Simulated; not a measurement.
The reference is PbTiO3 (space group P4mm, No. 99).

```yaml
crystal:
  lattice:
    - [3.84262, 0.00000, 0.00000]
    - [0.00000, 3.84262, 0.00000]
    - [0.00000, 0.00000, 4.48585]
  atoms:
    - { symbol: Ti, position: [0.50000, 0.50000, 0.47505] }
    - { symbol: Pb, position: [0.00000, 0.00000, 0.02357] }
    - { symbol: O, position: [0.50000, 0.50000, 0.86318] }
    - { symbol: O, position: [0.50000, 0.00000, 0.37210] }
    - { symbol: O, position: [0.00000, 0.50000, 0.37210] }
```

Cartesian axes are those of the cell as printed.

Method: r2SCAN (plane waves to 500 eV, PAW, no SOC), earlier PAW set.

It is then changed as follows: uniaxial strain ε_yy = −1.13 %, all other strain components held at zero; the atoms relax in the strained cell.

Problem. Predict the stress tensor and what it implies for the stiffness.

Solution. Stress of the strained cell less that of the base (GPa, compression positive):
```
   1.18    0.00    0.00
   0.00    2.58    0.00
   0.00    0.00    0.80
```

Then −Δσ_ii/ε with ε = -0.0113 gives relaxed-ion elastic constants: C22 ≈ 228 GPa, C12 ≈ 105 GPa and C23 ≈ 71 GPa.

Stability against distortions was not tested. The final runs are not spin-polarised.

The program is a quantum-chemistry and plane-wave code.
